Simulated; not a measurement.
```yaml
crystal:
  lattice:
    - [4.68195, 0.00000, 0.00000]
    - [-2.34098, 4.05469, 0.00000]
    - [0.00000, 0.00000, 57.69019]
  atoms:
    - { symbol: In, position: [0.00000, 0.00000, 0.00010] }
    - { symbol: Sb, position: [0.00000, 0.00000, 0.05008] }
    - { symbol: In, position: [0.66667, 0.33333, 0.06678] }
    - { symbol: Sb, position: [0.66667, 0.33333, 0.11651] }
    - { symbol: In, position: [0.33333, 0.66667, 0.13326] }
    - { symbol: Sb, position: [0.33333, 0.66667, 0.18325] }
    - { symbol: In, position: [0.66667, 0.33333, 0.20001] }
    - { symbol: Sb, position: [0.66667, 0.33333, 0.24996] }
    - { symbol: In, position: [0.33333, 0.66667, 0.26672] }
    - { symbol: Sb, position: [0.33333, 0.66667, 0.31667] }
    - { symbol: In, position: [0.66667, 0.33333, 0.33344] }
    - { symbol: Sb, position: [0.66667, 0.33333, 0.38342] }
    - { symbol: In, position: [0.33333, 0.66667, 0.40011] }
    - { symbol: Sb, position: [0.33333, 0.66667, 0.44984] }
    - { symbol: In, position: [0.00000, 0.00000, 0.46659] }
    - { symbol: Sb, position: [0.00000, 0.00000, 0.51658] }
    - { symbol: In, position: [0.33333, 0.66667, 0.53335] }
    - { symbol: Sb, position: [0.33333, 0.66667, 0.58329] }
    - { symbol: In, position: [0.00000, 0.00000, 0.60005] }
    - { symbol: Sb, position: [0.00000, 0.00000, 0.65000] }
    - { symbol: In, position: [0.33333, 0.66667, 0.66677] }
    - { symbol: Sb, position: [0.33333, 0.66667, 0.71675] }
    - { symbol: In, position: [0.00000, 0.00000, 0.73345] }
    - { symbol: Sb, position: [0.00000, 0.00000, 0.78317] }
    - { symbol: In, position: [0.66667, 0.33333, 0.79993] }
    - { symbol: Sb, position: [0.66667, 0.33333, 0.84991] }
    - { symbol: In, position: [0.00000, 0.00000, 0.86668] }
    - { symbol: Sb, position: [0.00000, 0.00000, 0.91662] }
    - { symbol: In, position: [0.66667, 0.33333, 0.93339] }
    - { symbol: Sb, position: [0.66667, 0.33333, 0.98333] }
```

Calculation: PBE (plane waves to 420 eV, PAW). Spin–orbit coupling is left out; with elements this heavy it can move edges by tenths of an eV. Its k-point mesh 12×12×1, Fermi–Dirac width 0.01 eV.

Problem. Which polytype is this, and how does it compare with the cubic form?

Solution. InSb 15R (hchhh), stacking ACBCBCBABABACAC, hexagonality 80 %, space group R3m (a stacking that need not occur in nature); +8.6 meV/atom against 3C, layer spacing over a = 0.8215 (ideal 0.8165).
